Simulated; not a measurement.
Consider the following.

```
TaN
1.0
    0.00000     0.00000    -3.08427
   -1.58056     2.23524    -1.54214
    1.58056     2.23524    -1.54214
N Ta
1 1
Direct
  0.00000   0.00000   0.00000
  0.50000   0.50000   0.50000
```

No spin polarisation.

The values are results of DFT with PBE, PAW potentials and a 420 eV plane-wave cutoff, spin-orbit coupling left out, not measurements. Γ-centred 18×18×18 mesh, Fermi–Dirac width 0.05 eV.

Problem. Predict the band gap, pressure and space group.

Solution. 
- Band gap: zero
- Pressure (mean of the normal stresses, compression positive): -3.5 GPa
- Space group: Immm (No. 71)

A biaxial case was relaxed in a doubled cell and then solved in the primitive one. The cells carry an imposed strain or load. Whether these cells are dynamically stable was not tested. All final runs are without spin polarisation. The cell was made from TaN in the rock salt structure (space group Fm-3m, No. 225) by this change: biaxial strain +1.21 %, plane normal [110], relaxed out of plane. This is not the structure that TaN has at room temperature and ambient pressure.
